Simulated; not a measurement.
Band offset of MgSe/CdSe (110) on MgSe by the potential line-up, from a (110) superlattice of 7 layers of MgSe and 7 of CdSe (both in the zinc blende type), in-plane lattice that of MgSe; the cell holds Mg7Se14Cd7 (MgSe and CdSe held in this type, which need not be the stable form). Offsets are the edge of CdSe less that of MgSe.

Methods: PBE (plane waves to 420 eV, PAW); HSE06 (plane waves to 420 eV, PAW). Geometries and values that name no level are of the first. No spin–orbit coupling; PBE gaps are too small against experiment. Its k-point mesh 6×4×1, Fermi–Dirac width 0.01 eV. HSE06 ran on meshes of its own (5×4×5); its edges and gaps are taken over the mesh and over extra points off it, mostly where PBE has its edges.

| quantity (eV) | MgSe | CdSe |
|---|---|---|
| valence edge over the bulk's mean potential (HSE06) | -0.403 | 0.125 |
| conduction edge over the same (HSE06) | 3.103 | 1.473 |

In the superlattice the mean electrostatic potential energy in CdSe lies +0.417 eV against that in MgSe (PBE).

Q: Work out the offsets and the type of alignment.

A: Valence: 0.125 − (-0.403) + (+0.417) = +0.94 eV. Conduction: 1.473 − (3.103) + (+0.417) = -1.21 eV. The junction is type I (straddling).
